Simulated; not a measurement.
A structure of Si 8H (hchhhhhc) (a stacking that need not occur in nature) off equilibrium:

```
CELL_PARAMETERS angstrom
      3.86787     0.00000     0.00000
     -1.93394     3.34968     0.00000
      0.00000     0.00000    25.26485
ATOMIC_POSITIONS crystal
  Si 0.00000 0.00000 0.00000
  Si 0.00000 0.00000 0.09375
  Si 0.66667 0.33333 0.12500
  Si 0.66667 0.33333 0.21875
  Si 0.33333 0.66667 0.25000
  Si 0.33333 0.66667 0.34375
  Si 0.66667 0.33333 0.37500
  Si 0.66667 0.33333 0.46875
  Si 0.33333 0.66667 0.50000
  Si 0.33333 0.66667 0.59375
  Si 0.66667 0.33333 0.62500
  Si 0.66667 0.33333 0.71875
  Si 0.33333 0.66667 0.75000
  Si 0.33333 0.66667 0.84375
  Si 0.66667 0.33333 0.87500
  Si 0.66667 0.33333 0.96875
```

Computed with PBE (plane waves to 420 eV, PAW). No spin–orbit coupling. Its k-point mesh 9×9×2, Fermi–Dirac width 0.01 eV.

Question: What forces act on the atoms (eV/Å, in the order given), and what is the pressure?

Answer: 
```csv
atom,Fx,Fy,Fz
Si1,0.000,0.000,-0.124
Si2,0.000,0.000,0.124
Si3,0.000,0.000,0.055
Si4,0.000,0.000,-0.058
Si5,0.000,0.000,-0.112
Si6,0.000,0.000,0.065
Si7,0.000,0.000,-0.054
Si8,0.000,0.000,0.051
Si9,0.000,0.000,-0.054
Si10,0.000,0.000,0.054
Si11,0.000,0.000,-0.051
Si12,0.000,0.000,0.054
Si13,0.000,0.000,-0.065
Si14,0.000,0.000,0.112
Si15,0.000,0.000,0.058
Si16,0.000,0.000,-0.055
```

Pressure: -0.06 GPa.
